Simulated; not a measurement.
# Computed paths: interstitial Li in Li2Se (Fm-3m), charge state +1

Defect migration in Li2Se (Fm-3m): interstitial Li, charge state +1. Computed with PBE, PAW (plane waves to 420 eV).

Cell of 96 host sites held at the relaxed PBE lattice; the Γ point alone; Fermi-Dirac width 0.01 eV, spin-restricted; finite-size errors left in. Static, classical nuclei. The charge state is imposed; whether it is stable for some Fermi level was not computed. Sites that were not tried may lie lower.

Barriers: single points on a 2×2×2 k-point mesh shifted by half a step at the bands' geometries.

| Route | Start site over the lowest site run (eV) | Hop (Å) | Forward barrier (eV) | Backward barrier (eV) | Neighbours at the start | Neighbours at the saddle | Saddle order | Forward, on the band's own sampling (eV) |
|---|---|---|---|---|---|---|---|---|
| a concerted move, in which Li travels most | 0.00 | 2.55 | 0.44 | 0.44 | Li at 2.74, 3 Li at 2.93, 3 Li at 3.17; Se at 2.49, 3 Se at 2.60 Å | Li at 2.59, Li at 2.60, Li at 2.72, Li at 2.76, Li at 3.10, 2 Li at 3.16; Se at 2.49, Se at 2.54, Se at 2.55 Å | not checked, on a symmetry element | 0.44 |

Neighbours are those of the Li that travels most. It starts on a regular lattice site, among four Se, and ends in an empty void among eight Li, while the interstitial Li, which starts in such a void, takes its place. Paths come from nudged elastic bands with a climbing image.  A band can be held on a symmetry element, so unchecked saddle points there may be too high.
